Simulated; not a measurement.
A geometry from early in the relaxation of a constructed model of the (0001) surface of hcp Ru, p(2x2) surface alloy, Pd on one Ru site of the top plane (bottom of the slab: a bare face, its two planes held).

```xyz
24
Lattice="5.4428 0.0000 0.0000 -2.7214 4.7136 0.0000 0.0000 0.0000 27.0000" Properties=species:S:1:pos:R:3 pbc="T T T"
Ru     1.3607     0.7856     8.1389
Ru     0.0000     3.1424     8.1389
Ru     4.0821     0.7856     8.1389
Ru     2.7214     3.1424     8.1389
Ru     0.0000     1.5712    10.2855
Ru    -1.3607     3.9280    10.2855
Ru     2.7214     1.5712    10.2855
Ru     1.3607     3.9280    10.2855
Ru     1.3597     0.7862    12.4229
Ru     0.0000     3.1413    12.4229
Ru     4.0831     0.7862    12.4229
Ru     2.7214     3.1424    12.4448
Ru     0.0000     1.5712    14.5935
Ru    -1.3556     3.9310    14.5921
Ru     2.7214     1.5653    14.5921
Ru     1.3556     3.9310    14.5921
Ru     1.3513     0.7910    16.7136
Ru     0.0000     3.1315    16.7136
Ru     4.0915     0.7910    16.7136
Ru     2.7214     3.1424    16.7147
Pd     0.0000     1.5712    18.9825
Ru    -1.3525     3.9327    18.7432
Ru     2.7214     1.5617    18.7432
Ru     1.3525     3.9327    18.7432
```

Model: 24-atom slab, 10.7 Å thick at the start, 8x8x1 mesh, Fermi-Dirac 0.1 eV, dipole correction, one frame; held to the start's symmetry, so lower structures may exist; no spin, no spin-orbit, no U.

**Question.** Which of the free atoms feel forces over three tenths of the largest in PBE, and what are they? Held atoms (counted from 1): 1, 2, 3, 4, 5, 6, 7, 8.

**Answer.** 

```csv
atom,Fx (eV/Å),Fy,Fz
Ru22,-0.05,-0.03,0.48
Ru23,0.00,0.06,0.48
Ru24,0.05,-0.03,0.48
Ru17,-0.19,0.11,-0.16
Ru18,0.00,-0.22,-0.16
Ru19,0.19,0.11,-0.16
Ru14,0.04,0.02,-0.18
Ru15,0.00,-0.04,-0.18
Ru16,-0.04,0.02,-0.18
Pd21,0.00,0.00,-0.16
```
